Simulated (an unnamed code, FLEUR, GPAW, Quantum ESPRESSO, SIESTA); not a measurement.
## One structure in several programs: Tl₂Rh₃S₂ (R-3m, 7 atoms in the cell)

Self-consistent single point, at a second geometry (lattice scaled by 0.98). First geometry:

```
Tl2Rh3S2
1.0
    2.84789     1.64423     4.69821
   -2.84789     1.64423     4.69821
    0.00000    -3.28845     4.69821
Tl Rh S
2 3 2
Direct
  0.00000   0.00000   0.00000
  0.50000   0.50000   0.50000
  0.50000   0.00000   0.00000
  0.00000   0.50000   0.00000
  0.00000   0.00000   0.50000
  0.71972   0.71972   0.71972
  0.28028   0.28028   0.28028
```

Shared settings, as the unnamed code writes them: kpoints.mp_grid.grid = 5 5 5; scf.occupations.method = fermi_dirac; scf.occupations.width = 0.1 eV. Potentials and cutoffs stand in the table.

```
code                                                                                                                                      model  ΔF from the first geometry (meV/atom)  pressure (GPa)  largest force (eV/Å)           cutoff
----------------  -----------------------------------------------------------------------------------------------------------------------------  -------------------------------------  --------------  --------------------  ---------------
unnamed                                                                                                         PBEsol, PAW files made with PBE                                    4.5            5.04                 0.862           420 eV
FLEUR                                                                           PBEsol, all-electron FLAPW (FLEUR), scalar-relativistic valence                                    7.3               –                 0.925  Kmax 4.1 1/bohr
SIESTA            GGA PBEsol, numerical atomic orbitals DZP, PseudoDojo PBEsol standard norm-conserving potentials (rewritten from UPF to PSML)                                   15.4            6.86                 1.502      grid 350 Ry
Quantum ESPRESSO                                                                           PBEsol, GBRV 1.5 ultrasoft (PBESOL) pseudopotentials                                    5.2            3.76                 0.903            40 Ry
GPAW                                                                                      PBEsol, GPAW PAW datasets PBEsol (made by gpaw-setup)                                    9.7            5.86                 1.074           600 eV
```

For Quantum ESPRESSO (by 1.4 GPa) the energy change implies a higher mean pressure, against the two pressures, than for the other programs: a sign of finite-basis (Pulay) stress.

A dash marks a value that a program does not give, or that is left out as unsure.

On the unnamed code's run: spin-orbit coupling is off. Spin polarisation is off; with an odd number of electrons in the cell that forces a metal, and a magnetic state may lie lower.

The spread over the programs that give each value: ΔF from the first geometry within 10.9 meV/atom; pressure within 3.10 GPa; largest force within 0.640 eV/Å.

SIESTA uses small atom-centred bases, whose incompleteness enters pressures, forces and empty levels differently from a plane-wave cutoff. FLEUR treats all electrons, but the usual bases taken here (sphere radii, linearisation, local orbitals, empty states) were not tested for convergence, so the values are no reference for the others. The unnamed code's pressure is given at a fixed set of plane waves, as the other plane-wave codes print theirs; with its correction for the finite basis it is 5.10 GPa. In the pressure, SIESTA (by 1.82) and Quantum ESPRESSO (by 1.28) lie more than 1 GPa from the median of the plane-wave programs. In the force vectors, SIESTA (by 0.599) and GPAW (by 0.170) lie more than 0.08 eV/Å from the median of the plane-wave programs.

The starting cell comes from a database of computed structures (which also holds hypothetical and non-ambient phases and stackings), without a prior relaxation at this level. For this run, on top of that: lattice scaled by 0.98.

Left out of this page: Elk (not drawn, or without a comparable value).

Keys are those of the unnamed code.
